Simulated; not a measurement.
This concerns the energy of the reaction as written. Reaction: 220 Si (diamond) → cell A. A negative value means that the right-hand side lies lower.

Cell A: a cell of 216 sites of Si (diamond, Fd-3m) with composition Si220, with 4 sites empty, 0 held by another element and 8 atoms off the sites; spin state with PBE: run without spin, k-point mesh 1×1×1.
```
Si
1.0
   16.40997     0.00000     0.00000
    0.00000    16.40997     0.00000
    0.00000     0.00000    16.40997
Si
220
Cartesian
  0.00626  16.40204   0.01316
  1.36612   1.36327   1.38186
  0.00897   2.73574   2.75193
  1.38307   4.11405   4.10985
  2.75009  16.42507   2.75380
  4.13739   1.40240   4.10232
  2.68452   2.71672  16.36962
  4.04079   4.10665   1.26590
  0.00000  16.41460   5.46999
  1.37860   1.37489   6.82860
 16.40099   2.73574   8.18805
  1.33523   4.09324   9.58793
  2.72017  16.39514   8.21064
  3.99188   1.25689   9.73935
  2.76908   2.75946   5.48217
  4.04281   3.98523   7.06753
 16.40371  16.40204  10.92682
  1.33304   1.34841  12.32525
  0.00000   2.72110  13.67497
  1.32457   4.09518  15.04113
  2.71765  16.39263  13.66942
  4.07692   1.34192  15.04084
  2.66850   2.72617  10.99156
  4.01382   4.08128  12.38330
  0.00000   5.46999  16.40754
  1.33523   6.84673   1.35205
 16.40099   8.20424   2.75193
  1.37860   9.56509   4.11138
  2.70096   5.45900   2.67179
  4.04281   6.95475   3.87245
  2.66850   8.21381  16.35838
  3.99188   9.68309   1.20063
  0.00000   5.46999   5.46999
  1.38307   6.82593   6.83013
  0.00897   8.20424   8.18805
  1.36612   9.57670   9.55812
  2.70096   5.48097   8.26819
  4.04079   6.83333   9.67407
  2.76908   8.18052   5.45781
  4.13739   9.53758   6.83766
  0.00000   5.46999  10.94240
  1.32457   6.84480  12.30881
  0.00000   8.21888  13.67497
  1.33304   9.59157  15.02469
  2.64420   5.46999  13.67497
  4.01382   6.85870  14.96665
  2.68452   8.22326  10.98032
  4.07692   9.59806  12.30911
 16.40371  10.94790   0.01316
  1.35650  12.31848   1.37736
  0.00000  13.67497   2.74323
  1.37144  15.04642   4.10537
  2.72017  10.95480   2.72934
  4.10988  12.29637   4.11138
  2.72707  13.68123   0.01316
  4.09827  15.04109   1.38186
  0.00000  10.93535   5.46999
  1.37144  12.30353   6.83461
  0.00000  13.67497   8.19674
  1.35650  15.03147   9.56262
  2.75009  10.92488   8.18618
  4.09827  12.30885   9.55812
  2.73963  13.67497   5.46999
  4.10988  15.05358   6.82860
  0.00626  10.94790  10.92682
  1.36247  12.31250  12.29888
  0.00000  13.67497  13.67497
  1.36247  15.03744  15.05106
  2.71765  10.95732  13.68052
  4.08341  12.34193  15.02469
  2.72707  13.66871  10.92682
  4.08341  15.00802  12.32525
  5.45171  16.35949  16.36962
  6.84165   1.30579   1.26590
  5.39138   2.65639   2.52483
  6.92623   4.19124   3.26636
  8.19400  16.37593   2.67179
  9.68974   1.30781   3.87245
  8.20475   2.63459  16.26137
  9.73554   3.93943   1.02323
  5.49445   0.03408   5.48217
  6.72023   1.30781   7.06753
  5.33877   2.60378   8.46486
  6.67443   3.93943   9.91675
  8.21597  16.37593   8.26819
  9.56832   1.30579   9.67407
  9.48374   4.19124   7.67362
  5.46116  16.34347  10.99156
  6.81628   1.27882  12.38330
  5.43783   2.70283  13.67691
  6.81935   4.08436  14.99904
  8.20498  16.31917  13.67497
  9.59369   1.27882  14.96665
  8.20522   2.63459  11.08858
  9.59062   4.08436  12.35091
  5.36959   5.46976  16.26137
  6.67443   7.00054   1.02323
  5.33877   8.33620   2.47512
  6.72023   9.63217   3.87245
  8.20498   5.46999   1.85681
  9.48374   6.74874   3.26636
  8.20522   8.30538  16.26137
  9.56832   9.63419   1.26590
  6.92623   6.74874   7.67362
  5.39138   8.28359   8.41515
  6.84165   9.63419   9.67407
  8.20498   5.46999   9.08317
  9.73554   7.00054   9.91675
  9.68974   9.63217   7.06753
  5.36959   5.47022  11.08858
  6.81935   6.85562  12.35091
  5.43783   8.23715  13.67303
  6.81628   9.66116  14.96665
  8.20498   5.46999  13.67497
  9.59062   6.85562  14.99904
  8.20475   8.30538  11.08858
  9.59369   9.66116  12.38330
  5.46116  11.00647  16.35838
  6.82824  12.33974   1.35205
  5.47073  13.68395   2.75193
  6.84905  15.05805   4.10985
  8.21597  10.97401   2.67179
  9.56092  12.29190   4.10985
  8.20498  13.67497  16.40754
  9.58173  15.01021   1.35205
  5.49445  10.90590   5.45781
  6.84905  12.29190   6.83013
  5.47073  13.66600   8.18805
  6.82824  15.01021   9.58793
  8.19400  10.97401   8.26819
  9.58173  12.33974   9.58793
  8.20498  13.67497   5.46999
  9.56092  15.05805   6.83013
  5.45171  10.99045  10.98032
  6.83018  12.35040  12.30881
  5.45609  13.67497  13.67497
  6.83018  14.99954  15.04113
  8.20498  11.03077  13.67497
  9.57979  12.35040  15.04113
  8.20498  13.67497  10.94240
  9.57979  14.99954  12.30881
 10.94880  16.34347  16.35838
 12.41808   1.25689   1.20063
 11.07120   2.60378   2.47512
 12.36716   3.98523   3.87245
 13.68980  16.39514   2.72934
 15.03136   1.37489   4.11138
 13.74147   2.72617  16.35838
 15.07473   4.09324   1.35205
 10.91551   0.03408   5.45781
 12.27257   1.40240   6.83766
 11.01859   2.65639   8.41515
 12.36918   4.10665   9.67407
 13.65987  16.42507   8.18618
 15.04385   1.36327   9.55812
 13.64089   2.75946   5.45781
 15.02689   4.11405   6.83013
 10.95825  16.35949  10.98032
 12.33305   1.34192  12.30911
 10.97214   2.70283  13.67303
 12.39615   4.08128  14.96665
 13.69231  16.39263  13.68052
 15.07692   1.34841  15.02469
 13.72545   2.71672  10.98032
 15.08540   4.09518  12.30881
 11.04038   5.47022  16.26137
 12.36918   6.83333   1.26590
 11.01859   8.28359   2.52483
 12.27257   9.53758   4.10232
 13.70901   5.48097   2.67179
 15.02689   6.82593   4.10985
 13.72545   8.22326  16.36962
 15.04385   9.57670   1.38186
 12.36716   6.95475   7.06753
 11.07120   8.33620   8.46486
 12.41808   9.68309   9.73935
 13.70901   5.45900   8.26819
 15.07473   6.84673   9.58793
 13.64089   8.18052   5.48217
 15.03136   9.56509   6.82860
 11.04038   5.46976  11.08858
 12.39615   6.85870  12.38330
 10.97214   8.23715  13.67691
 12.33305   9.59806  15.04084
 13.76577   5.46999  13.67497
 15.08540   6.84480  15.04113
 13.74147   8.21381  10.99156
 15.07692   9.59157  12.32525
 10.95825  10.99045  16.36962
 12.31170  12.30885   1.38186
 10.93924  13.66600   2.75193
 12.30008  15.05358   4.11138
 13.65987  10.92488   2.75380
 15.03852  12.30353   4.10537
 13.68290  13.66871   0.01316
 15.05347  15.03147   1.37736
 10.91551  10.90590   5.48217
 12.30008  12.29637   6.82860
 10.93924  13.68395   8.18805
 12.31170  15.04109   9.55812
 13.68980  10.95480   8.21064
 15.05347  12.31848   9.56262
 13.67034  13.67497   5.46999
 15.03852  15.04642   6.83461
 10.94880  11.00647  10.99156
 12.32656  12.34193  12.32525
 10.95387  13.67497  13.67497
 12.32656  15.00802  15.02469
 13.69231  10.95732  13.66942
 15.04750  12.31250  15.05106
 13.68290  13.68123  10.92682
 15.04750  15.03744  12.29888
  6.04294   4.96598   6.48746
  6.04294   5.97400   4.45252
  8.70899   7.63203   6.48746
  7.70097   7.63203   4.45252
 10.36703   5.97400   6.48746
 10.36703   4.96598   4.45252
  7.70097   3.30795   6.48746
  8.70899   3.30795   4.45252
```

Reference: Si (diamond, Fd-3m), 216 atoms in the cell, the relaxed perfect crystal repeated, atoms not moved again, k-point mesh 1×1×1 on the run's own vectors.

Plane-wave PAW calculations with the program, its default PAW set, cutoff 420 eV, 500 eV for r2SCAN. The structures are at rest with PBE, within the held lattices; other levels are single points on them. Neutral cells; Fermi-Dirac smearing of at most 0.05 eV in the solids, energies taken to zero width. The lattices are those relaxed with PBE, so at other levels the solids can be strained, which adds to the spread. Larger cells are relaxed from a start prepared with the learned potential CHGNet till forces fall under 0.03 eV/Å, which some starts already meet. A dispersion term (D3(BJ), or D4 for r2SCAN) was computed beside these levels and is taken off wherever the name lacks it. The PAW files were made for PBE and serve at the other functionals too. Space groups of crystals are read within 0.01 Å. No zero-point or thermal terms. The structures are the rest points that the relaxations reached, not proven lowest. Values are for these cell sizes. Cell A has symmetry P-42m within 0.02 Å and got no random move, so less symmetric positions, which may lie lower, weren't tried.

Problem. What is the computed value (HSE06)?

Solution. 6.87 eV, for 220 Si (diamond) → cell A.

Problem. What do the other levels give, and how wide is the spread?

Solution. 
| Method | value (eV) | less HSE06 |
|---|---|---|
| PBE | 6.71 | -0.16 |
| r2SCAN | 7.11 | 0.24 |

The levels shown span 0.40 eV, from PBE (6.71) to r2SCAN (7.11).
